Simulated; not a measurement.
SiC under load (space group F-43m), PBE with spin-orbit coupling, rigid bands. Condition of this run: hydrostatic pressure of 20 GPa (compression positive) (the target of the relaxation). Band gap 1.28 eV, N_c = 1.39e19 cm⁻³ and N_v = 1.60e20 cm⁻³ at 300 K, conductivity masses of 0.292 mₑ (electrons) and 0.719 mₑ (holes). Take k_BT = 0.02585 eV.

Problem. What built-in voltage has an abrupt junction with N_A = 1e16 and N_D = 1e18 cm⁻³, all dopants ionised?

Solution. V_bi = E_g/e − (k_BT/e) ln(N_c N_v/(N_A N_D)) = 1.28 − 0.02585 × 12.31 = 0.96 V, for the computed gap.

Problem. What thermal injection velocity √(2k_BT/πm) limits a ballistic channel?

Solution. 9.96e6 cm/s for electrons and 6.35e6 cm/s for holes, a ratio of √(m_h/m_e) = 1.57, for dilute carriers.

Problem. A film of it is 8 nm thick. Estimate the confinement energies in an infinite well.

Solution. ħ²π²/(2m t²) = 0.376 eV·nm²/(m/mₑ × t²) gives 20.1 meV for electrons and 8.17 meV for holes, so the gap would widen to about 1.31 eV. Finite barriers and nonparabolic bands lower this, and with several valleys or bands the heaviest mass along the normal sets the lowest level, not this average.

Rigid bands with the computed gap; masses take one relaxation time for all states. Geometry: cell and atoms relaxed with PBEsol.
